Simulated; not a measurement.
Si vacancy (V_Si) (metastable TiSi2 (Cmcm) host)

The numbers are results of PBE, PAW (plane waves to 420 eV), not measurements. Details: 144-site cell; 3×3×4 shifted k-points; start: the Si(1,4-fold) site; no Hubbard U; not converged in cell size; the relaxation kept the symmetry of the starting site; flagged in the runs: a host that isn't quite at rest in this cell.

Neighbours after relaxation, in Å: of the emptied site: Si 2.39, Si 2.39, Si 2.39, Si 2.39.

Formation energies E_f are those of the neutral cell. Chemical conditions: Si-rich (Δμ(Si) = 0.00 eV; only phases computed here count, gases as isolated molecules at 0 K); Ti-rich (Δμ(Si) = -0.15 eV, bounded by TiSi (Pnma); only phases computed here count, gases as isolated molecules at 0 K). Reference phases: Si: silicon.

| charge | moment (μB) | largest move off a lattice site (Å) | E_f, Si-rich (eV) | E_f, Ti-rich (eV) |
|---|---|---|---|---|
| 0 | not spin-polarised | 0.14 | 1.03 | 0.88 |

Flagged in the runs: a host that isn't quite at rest in this cell.

All states together cost about 3 core-hours (a rough figure).
